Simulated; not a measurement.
The parent structure is Sr in the fcc (Cu type) structure (space group Fm-3m, No. 225; a = 5.9225 Å).

The other end (x = 1) is Ca in the fcc (Cu type) structure (space group Fm-3m, No. 225): 40.58 Å³/atom, gap zero.

Computed with Kohn–Sham DFT with the PBEsol functional, run with PAW and 420 eV plane waves, no spin-orbit coupling.

Before the change:

```
Property            Value
---------------  --------
Volume per atom  51.93 Å³
Band gap             zero
```

It is then changed as follows: a fraction x = 0.25 of the Sr sites is given to Ca, ordered in a cell of 4 atoms (starting symmetry C2/m) and fully relaxed.

Tabulated Pauling electronegativity and covalent radius: Sr 0.95, 1.95 Å; Ca 1.00, 1.76 Å.

Starting cell:

```xyz
4
Lattice="0.0000 -2.9063 -2.9063 -2.9063 -2.9063 5.8126 -5.8126 2.9063 -2.9063" Properties=species:S:1:pos:R:3 pbc="T T T"
Ca     0.0000     0.0000     0.0000
Sr    -5.8126    -2.9063     2.9063
Sr    -2.9063    -2.9063     0.0000
Sr    -5.8126     0.0000     0.0000
```

### Question
What does the calculation give for the mixing energy, volume per atom and band gap after the change?

### Answer
The mixing energy is +0.01 eV/atom (to 0.01 eV only: unlike meshes or grids); the volume per atom drops by 3.007 Å³, from 51.93 Å³ to 48.93 Å³; the band gap is still zero.

These are small ordered cells, not random alloys; other orderings at the same x differ. Stability against distortions was not tested.
